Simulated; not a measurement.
The reference is LiTaO3 (space group R3c, No. 161).

```yaml
crystal:
  lattice:
    - [2.56833, 1.48282, 4.60031]
    - [-2.56833, 1.48282, 4.60031]
    - [0.00000, -2.96565, 4.60031]
  atoms:
    - { symbol: Li, position: [0.70482, 0.70482, 0.70482] }
    - { symbol: Li, position: [0.20482, 0.20482, 0.20482] }
    - { symbol: Ta, position: [0.98786, 0.98786, 0.98786] }
    - { symbol: Ta, position: [0.48786, 0.48786, 0.48786] }
    - { symbol: O, position: [0.62250, 0.87186, 0.26267] }
    - { symbol: O, position: [0.87186, 0.26267, 0.62250] }
    - { symbol: O, position: [0.26267, 0.62250, 0.87186] }
    - { symbol: O, position: [0.76267, 0.37186, 0.12250] }
    - { symbol: O, position: [0.37186, 0.12250, 0.76267] }
    - { symbol: O, position: [0.12250, 0.76267, 0.37186] }
```

Level of theory: r2SCAN/PAW, no SOC.

Before the change:

```
Quantity              Result
-------------------  -------
Lattice parameter a  5.137 Å
```

Modification: cell and atoms relaxed at a pressure of 0.7 GPa.

Question: Estimate the effect on the lattice parameter a.

Answer: The lattice parameter a falls by 0.0103 Å to 5.126 Å.

Load acts through the strain it causes; cell and atoms are relaxed under it. No phonon test of stability was made.
